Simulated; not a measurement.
The reference is MoS₂ in the 3R-MoS2 type structure (space group R3m, No. 160; layered, stacked along the Cartesian z axis).

```yaml
crystal:
  lattice:
    - [1.58761, 0.91661, 6.19494]
    - [-1.58761, 0.91661, 6.19494]
    - [0.00000, -1.83321, 6.19494]
  atoms:
    - { symbol: Mo, position: [0.00000, 0.00000, 0.00000] }
    - { symbol: S, position: [0.75030, 0.75030, 0.75030] }
    - { symbol: S, position: [0.58300, 0.58300, 0.58300] }
```

Cartesian axes are those of the cell as printed.

The values are results of r2SCAN+rVV10 (PAW; 500 eV plane waves; no spin-orbit coupling), not measurements.

Strains are applied to the cell and any free atomic positions relax; under biaxial strain the out-of-plane vector relaxes too; under stress the whole cell relaxes.

One change was made to it. Results:

```csv
quantity,base,after
shortest interatomic distance,240.3 pm,237.6 pm
gap character,"indirect, T → k = (0.167, -1/2, -0.167) in the run's primitive reciprocal basis","indirect, T → Γ–S₀ (53 % along)"
energy relative to the base (free energy F),0 meV/atom,+60 meV/atom
```

### Question
Which change produced these results?
A. biaxial strain −4.13 %, plane normal [001], relaxed out of plane
B. isotropic strain −2.53 %
C. biaxial strain +4.24 %, plane normal [001], relaxed out of plane
D. biaxial strain −3.33 %, plane normal [001], relaxed out of plane
E. uniaxial stress, 5 GPa compression along z

### Answer
A, biaxial strain −4.13 %, plane normal [001], relaxed out of plane. For comparison, the gap character in the other runs: isotropic strain −2.53 % gives indirect, T → Γ–S₀ (56 % along); biaxial strain +4.24 %, plane normal [001], relaxed out of plane gives indirect, T → k = (1/3, -1/3, 0) in the run's primitive reciprocal basis; biaxial strain −3.33 %, plane normal [001], relaxed out of plane gives indirect, T → Γ–S₀ (56 % along); uniaxial stress, 5 GPa compression along z gives indirect, T → k = (0.167, -1/2, -0.167) in the run's primitive reciprocal basis.

Beyond what the load breaks, stability against distortions was not tested.
